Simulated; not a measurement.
**SrTiO3, response to strain**

The parent structure is SrTiO₃ in the cubic perovskite structure (space group Pm-3m, No. 221; a = 3.936 Å). Axes: x, y, z lie along the cube axes.

Strains are applied to the cell and any free atomic positions relax.

All numbers come from PBE (plane waves to 420 eV, PAW, scalar-relativistic without spin-orbit coupling).

Candidates:
(a) tensor shear ε_xy = +1.33 %
(b) tensor shear ε_xy = +0.33 %
(c) tensor shear ε_xy = +1.00 %
(d) tensor shear ε_xy = +0.67 %
(e) tensor shear ε_xy = +2.00 %

Before the change:

* **Smallest direct gap**: 2.20 eV

Task: Order them by smallest direct gap, lowest first.

Result: (e) tensor shear ε_xy = +2.00 % (2.01 eV), (a) tensor shear ε_xy = +1.33 % (2.08 eV), (c) tensor shear ε_xy = +1.00 % (2.11 eV), (d) tensor shear ε_xy = +0.67 % (2.14 eV), (b) tensor shear ε_xy = +0.33 % (2.17 eV)

Whether these cells are dynamically stable was not tested. All final runs are without spin polarisation. Many cubic perovskites are stable only at high temperature; tilts and polar distortions were not tested.

The program is a first-principles code.
